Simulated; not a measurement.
SiS2 (Ibam, No. 72), treated with HSE06 (plane waves, PAW).

Settings: plane-wave cutoff 500 eV, 6×6×6 k mesh, gaussian smearing 0.02 eV, scalar-relativistic PAW data made under PBE.

Cell (relaxed with r²SCAN):

S₂Si has the orthorhombic space group Ibam (No. 72), Pearson symbol oI12. Conventional cell: a = 5.7985 Å, b = 9.9049 Å, c = 5.5454 Å, α = β = γ = 90.00°. Si on 4a is coordinated by 4 S at 2.134 Å (tetrahedral). S on 8j is coordinated by 2 Si at 2.134 Å (bent). (Neighbours: up to the widest gap in distance over summed covalent radii, below 1.35, at either atom.)
(The calculation used a cell of 6 atoms; values per cell refer to that cell.)

Q: Give the computed band gap.

A: 
- band gap: 4.10 eV (on the SCF k mesh)

Note: cell and atoms aren't relaxed at this level (largest force component 0.11 eV/Å).

Computed values are for the static lattice.

The program is a first-principles code.
